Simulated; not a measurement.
Take ZnO in the wurtzite structure (space group P6_3mc, No. 186) as the base.

```
CELL_PARAMETERS angstrom
      3.23524     0.00000     0.00000
     -1.61762     2.80180     0.00000
      0.00000     0.00000     5.21128
ATOMIC_POSITIONS crystal
  Zn 0.66667 0.33333 0.00243
  Zn 0.33333 0.66667 0.50243
  O  0.66667 0.33333 0.62277
  O  0.33333 0.66667 0.12277
```

The other end (x = 1) is ZnS in the wurtzite structure (space group P6_3mc, No. 186): 19.60 Å³/atom, gap 2.77 eV.

Level of theory: Kohn–Sham DFT with the r2SCAN functional, run with PAW and 500 eV plane waves, scalar-relativistic without spin-orbit coupling, earlier PAW set.

Before the change:

```
Item       Result
--------  -------
Band gap  1.23 eV
```

One thing is altered: a fraction x = 0.5 of the O sites is given to S, ordered in a cell of 8 atoms (starting symmetry Cm) and fully relaxed.

Tabulated Pauling electronegativity and covalent radius: O 3.44, 0.66 Å; S 2.58, 1.05 Å.

Starting cell:

```yaml
crystal:
  lattice:
    - [-3.55775, 0.00000, 0.00000]
    - [0.00000, -6.16220, 0.00000]
    - [1.77887, 3.08110, 5.73078]
  atoms:
    - { symbol: Zn, position: [0.50122, 0.83455, 0.00243] }
    - { symbol: Zn, position: [0.00122, 0.33455, 0.00243] }
    - { symbol: Zn, position: [0.25122, 0.91788, 0.50243] }
    - { symbol: Zn, position: [0.75122, 0.41788, 0.50243] }
    - { symbol: O, position: [0.81138, 0.14472, 0.62277] }
    - { symbol: S, position: [0.31138, 0.64472, 0.62277] }
    - { symbol: S, position: [0.06138, 0.72805, 0.12277] }
    - { symbol: O, position: [0.56138, 0.22805, 0.12277] }
```

Task: Predict the new band gap.

Result: The band gap drops by 0.076 eV, from 1.23 eV to 1.16 eV.

Task: Estimate the effect on the mixing energy.

Result: The mixing energy amounts to +116 meV/atom.

Task: What happens to the mean first-shell distances?

Result: The mean first-shell distances amounts to O–Zn 2.039 Å (shortest bond in the end compound 1.970 Å), S–Zn 2.284 Å (shortest bond in the end compound 2.334 Å).

Each cell is one ordered arrangement of few atoms, which overstates ordering effects compared with a random alloy. No phonon test of stability was made.
